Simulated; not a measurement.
# Defect calculation: O vacancy + Gd on the Zr site + Gd on the Zr site in monoclinic ZrO2

All values below come from PBE, PAW (plane waves to 420 eV). Cell: 96 sites, 2×2×2; final energies on a 2×2×2 shifted mesh. Sites at the start: the O(1,3-fold) site; Zr 2.06 Å away; Zr 2.08 Å away. Charged cells carry a point-charge image correction with potential alignment at far atoms. Dielectric constants: PBE linear response of the host. A cell of this size leaves errors of a few tenths of an eV.  Spin–orbit coupling is left out, and no Hubbard U is applied to the open shells. Each state is the lowest found from its start.

```
charge  moment (μB)  point group  largest move off a lattice site (Å)  image correction with alignment (eV)
------  -----------  -----------  -----------------------------------  ------------------------------------
+1†            13.0            –                                 0.31                                  0.14
0              14.0           C1                                 0.29                                  0.00
−1             13.0           C1                                 0.23                                 -0.03
```

† Not settled in this cell, so no level is given: charge +1: carriers not clearly localised, level within 0.1 eV of a band edge or past it.

Point groups are those of the whole cell at tolerances of 0.03 and 0.1 Å ("near" where only the looser one holds); none is given for unsettled states.

Starting moments that weren't kept: charge +1 began with 7 μB and ended with 13.0; charge 0 began with 6 μB and ended with 14.0; charge −1 began with 7 μB and ended with 13.0.

Transition levels above the valence-band maximum: ε(0/−1) = 2.99 eV. With a charge missing or unsettled, these needn't be thermodynamic levels.

Flagged in the runs: a host whose relaxation on this sampling wasn't shown to rest.

All states together cost around 7 core-hours (rough).
